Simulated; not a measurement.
# Ta: energy against volume

Ta (bcc, Im-3m, 17.681 Å³/atom at rest, cube axes along x, y and z) under an equal strain ε along all three axes. PBEsol in a plane-wave DFT program (PAW, default set), 420 eV, 28×28×28 Γ-centred mesh, Fermi-Dirac smearing 0.10 eV; ions are relaxed within the symmetry of each cell.

Here V stands for volume and E for E less E0.

| volume (Å³/atom) | E less E0 (meV/atom) | pressure (GPa) |
|---|---|---|
| 16.641 | 41.89 | 14.02 |
| 16.897 | 22.95 | 10.19 |
| 17.156 | 9.81 | 6.59 |
| 17.417 | 2.23 | 3.19 |
| 17.681 | 0.00 | 0.00 |
| 17.947 | 2.89 | -3.00 |
| 18.217 | 10.69 | -5.83 |
| 18.488 | 23.21 | -8.48 |
| 18.763 | 40.25 | -10.98 |
| 19.320 | ? | ? |

Taking the third-order Birch-Murnaghan form, a cubic in V^(-2/3) for E over the 9 complete rows: With u = V^(-2/3) - 0.147, the rows have u = 0.006419, 0.004866, 0.003334, 0.001828, 0.000343, -0.001117, -0.002562, -0.003977, -0.005378. Least squares gives E = 0.224 - 1058.2·u + 1182185·u² - 957294·u³. Residuals (row less fit): 0.002, -0.006, 0.009, -0.004, 0.000, 0.008, -0.021, 0.019, -0.006; standard error 0.014 (degrees of freedom: 5). Its minimum lies at u = 0.000448, so V0 = (0.147448)^(-3/2) = 17.66. There d²E/du² = 2362000 and d³E/du³ = -5744000, so B0 = (4/9) × 17.66^(-7/3) × 2362000 × 0.160218 = 207 GPa (the last factor turns the table's units into GPa).

Problem. Estimate the missing E (V = 19.320); what did the run itself give?

Solution. u = -0.008113, so E = 0.224 - 1058.2 × (-0.008113) + 1182185 × (-0.008113)² - 957294 × (-0.008113)³ = 87.133 meV/atom. The calculation gives 87.19 meV/atom, 0.057 meV/atom above the prediction (0.1 % of the range of E in the table). The row lies outside the fitted rows, so this is an extrapolation. From the scatter of the fitted rows alone, a prediction at this place has a standard error of 0.058 meV/atom, so the miss is 1.0 times that.

In a metal these values are sensitive to mesh and smearing; energies are taken to zero smearing, stresses follow the free energy. Other structures, which can take over under pressure, weren't tried. Rows are the converged runs of the series near zero and its far end; series whose fitted rows scatter by over a few per cent of the range, as at a crossing or softening among them, aren't shown in this form.
